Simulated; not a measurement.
## Sr$_{2}$CrOsO$_{6}$ (space group R-3, No. 148; compensated ferrimagnet (Cr and Os moments opposed))

```cif
data_Cr3O18Os3Sr6
_chemical_formula_sum 'Sr6 Cr3 Os3 O18'
_space_group_name_H-M_alt 'R-3 :H'
_space_group_IT_number 148
_space_group_name_Hall '-R 3'
_cell_length_a 5.48074
_cell_length_b 5.48074
_cell_length_c 13.32351
_cell_angle_alpha 90.000
_cell_angle_beta 90.000
_cell_angle_gamma 120.000
loop_
_atom_site_label
_atom_site_type_symbol
_atom_site_symmetry_multiplicity
_atom_site_Wyckoff_symbol
_atom_site_fract_x
_atom_site_fract_y
_atom_site_fract_z
_atom_site_occupancy
Sr1 Sr 6 c 0.00000 0.00000 0.25015 1
Cr1 Cr 3 b 0.00000 0.00000 0.50000 1
Os1 Os 3 a 0.00000 0.00000 0.00000 1
O1 O 18 f 0.20069 0.33597 0.08391 1
```
(The calculation used a cell of 10 atoms; values per cell refer to that cell.)

The values are results of PBEsol (PAW; 420 eV plane waves; no spin-orbit coupling), not measurements. Γ-centred 8×8×8 mesh, Fermi–Dirac width 0.05 eV.

| Quantity | Result |
|---|---|
| Volume per atom | 11.55 Å³ |
| Density | 7.38 g/cm³ |
| Band gap | 0.17 eV, indirect, F → L |
| Magnetic state | compensated ferrimagnetic (Cr and Os moments opposed, total near zero) |
| Total energy | -2495.641 eV/atom (σ→0; compares only within this code and set-up) |

The magnetic state is the one reached from the starting moments; the real material's order can differ, and small cells can't hold many antiferromagnetic ones. With Os present, leaving out spin-orbit coupling can change the band edges. Stability against distortions was not tested. Seeded moments were not kept for the base. No Hubbard U is applied. A gap here joins edges of opposite spin (a spin-flip gap). The zero or small gap of Sr2CrOsO6 can change with the level of theory.
